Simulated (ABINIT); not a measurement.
Worked example: self-consistent single point of Na (P1, 4 atoms in the cell) in ABINIT.

Method: PBE, PAW (JTH v2.0 PBE PAW) (plane waves; ABINIT).

The change in words: atoms moved at random. Reference geometry (a hexagonal P6_3/mmc cell, not the bcc phase of sodium at ambient conditions):
```
CELL_PARAMETERS angstrom
      4.61321     0.00000     0.00000
     -2.30660     3.99516     0.00000
      0.00000     0.00000     8.66013
ATOMIC_POSITIONS crystal
  Na 0.66667 0.33333 0.75000
  Na 0.33333 0.66667 0.25000
  Na 0.00000 0.00000 0.00000
  Na 0.00000 0.00000 0.50000
```

Reference input (self-consistent single point, DFT, PBE, plane waves, PAW (JTH v2.0 PBE PAW)): pseudos = [Na.GGA_PBE-JTH.xml]; ecut = 60 Ry; pawecutdg = 120 Ry; pawxcdev = 0; ixc = 11; occopt = 3; tsmear = 0.1 eV; ngkpt = 6 6 3; nshiftk = 1; shiftk = 0 0 0; potentials = JTH v2.0 PBE PAW; nband = 24. This run's input differs from it in these lines:

```diff
@@ -3,6 +3,6 @@
 pseudos "Na.GGA_PBE-JTH.xml"
-acell 4.6132099694 4.6132099694 8.6601300000 Angstrom
+acell 4.6132100000 4.6132099541 8.6601300000 Angstrom
 rprim
-         1.0000000000    0.0000000015    0.0000000000
-        -0.5000000013    0.8660254030    0.0000000000
+         1.0000000000    0.0000000000    0.0000000000
+        -0.5000000050    0.8660254009    0.0000000000
          0.0000000000    0.0000000000    1.0000000000
@@ -13,6 +13,6 @@
 xcart
-         4.3588516949    2.5165842084   12.2739554277
-        -0.0000000077    5.0331684033    4.0913184759
-         0.0000000000    0.0000000000    0.0000000000
-         0.0000000000    0.0000000000    8.1826369518
+         4.3285838613    2.4668816473   12.3131829893
+         0.0082295121    5.0991632736    4.1151954105
+        -0.0097638279    0.0188592819   16.2785543172
+        -4.3270408278    7.5146009070    8.2062684073
 ecut 60 Ry
```

Output (repeated stretches shortened):

```
--- !BeginCycle
solver: {iscf: 17, nstep: 80, nline: 4, wfoptalg: 10, }
tolerances: {tolvrs: 1.00E-11, }
...

     iter   Etot(hartree)      deltaE(h)  residm     nres2
 ETOT  1  -192.10057665976    -1.921E+02 6.188E-01 2.062E+00
 ETOT  2  -192.43184729796    -3.313E-01 4.057E-03 1.751E+00
 ETOT  3  -192.43052483653     1.322E-03 9.798E-04 4.305E-01
 ETOT  4  -192.43028317347     2.417E-04 3.001E-04 5.138E-02
 ETOT  5  -192.43026814747     1.503E-05 1.122E-04 4.707E-03
   [... 4 lines left out ...]
 ETOT 10  -192.43026396675     2.682E-10 5.457E-05 4.504E-09
 ETOT 11  -192.43026396675     2.672E-12 2.532E-05 8.893E-10
 ETOT 12  -192.43026396674     3.723E-12 3.095E-05 5.691E-11
 ETOT 13  -192.43026396674     1.705E-13 2.317E-05 3.131E-12
 At SCF step   13       nres2   =  3.13E-12 < tolvrs=  1.00E-11 =>converged.

 Cartesian components of stress tensor (hartree/bohr^3)
  sigma(1 1)=  2.17941682E-05  sigma(3 2)=  7.07334067E-08
  sigma(2 2)=  2.72365708E-05  sigma(3 1)= -9.52204186E-08
  sigma(3 3)= -2.31382835E-05  sigma(2 1)= -6.05992785E-07

 ----iterations are completed or convergence reached----

 reduced coordinates (array xred) for    4 atoms
       0.659902997127      0.326749998576      0.752396996712
       0.338647998547      0.675407997060      0.251458998898
       0.000128999997      0.002497999991      0.994700995650
       0.001321000026      0.995343995667      0.501443997805
 cartesian forces (eV/Angstrom) at end:
    1      0.00614454882076     0.01829009612843    -0.03240288132251
   [... lines left out ...]
 Fermi (or HOMO) energy (eV) =  -0.33267   Average Vxc (eV)=  -6.15237
   [... lines left out ...]
'-kT*entropy'       : -2.07542608200972E-03
total_energy        : -1.92430264692939E+02
total_energy_eV     : -5.23629379884098E+03
...

-Cartesian components of stress tensor (GPa)         [Pressure= -2.5393E-01 GPa]
- sigma(1 1)=  6.41206457E-01  sigma(3 2)=  2.08104832E-03
- sigma(2 2)=  8.01327444E-01  sigma(3 1)= -2.80148097E-03
- sigma(3 3)= -6.80751689E-01  sigma(2 1)= -1.78289203E-02

 Calculation completed.
```

The run converged in 13 iterations. Against the reference run the free energy hardly moves (within 1 meV/atom), the pressure stays at -0.25 GPa and the largest force goes from 0.000 to 0.057 eV/Å.

The starting cell comes from a database of computed structures (which also holds hypothetical and non-ambient phases and stackings), without a prior relaxation at this level. For this run, on top of that: atoms moved at random.

Cost on one core of a shared machine: roughly 7 min.
